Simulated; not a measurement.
Start of a relaxation of GaN-ML on ZnO-ML (with O/Zn of the lower layer towards Ga/N of the upper; ZnO-ML and GaN-ML a predicted or substrate-bound sheet, here free; layers strained to one cell):

```xyz
4
Lattice="3.2711 0.0000 0.0000 -1.6356 2.8329 0.0000 0.0000 0.0000 21.3500" Properties=species:S:1:pos:R:3 pbc="T T T"
Zn     0.0000     1.8886     9.0000
O      1.6356     0.9443     9.0000
Ga     1.6356     0.9443    12.3500
N      0.0000     1.8886    12.3500
```

The numbers are results of PBE (plane waves to 420 eV, PAW), not measurements. Scalar-relativistic, without spin–orbit coupling. Its k-point mesh 12×12×1, Fermi–Dirac width 0.01 eV. A dipole correction is on.

No dispersion term is included. Held fixed: the whole cell; free forces relaxed under 0.012 eV/Å.

### Question
What does it relax into, and how much energy is released?

### Answer
The energy falls by 0.170 eV, and the end has space group P3m1, which the start had and the run cannot lower; the largest move of an atom within the cell is 0.483 Å (Zn1).

```xyz
4
Lattice="3.2711 0.0000 0.0000 -1.6356 2.8329 0.0000 0.0000 0.0000 21.3500" Properties=species:S:1:pos:R:3 pbc="T T T"
Zn     0.0000     1.8886     9.4828
O      1.6356     0.9443     9.4123
Ga     1.6356     0.9443    11.8719
N      0.0000     1.8886    11.9329
```
